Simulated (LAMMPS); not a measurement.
Dislocations in Al (fcc), in cylinders with a held elastic rim. Core energies are taken at a radius of one Burgers vector; the start split is in glide steps.

Model: classical force field (static), pair style meam, file MoCoNiVFeAlCr_2nn.meam (LAMMPS).

```
dislocation                                 core energy         K  ribbon
------------------------------------------  -----------  --------  ------
1/2<110> edge, start split 0, period 5.0 Å    0.16 eV/Å  43.8 GPa   6.7 Å
1/2<110> edge, start split 3, period 5.0 Å    0.16 eV/Å  43.9 GPa   5.4 Å
1/2<110> edge, start split 6, period 5.0 Å    0.16 eV/Å  43.9 GPa   6.7 Å
```
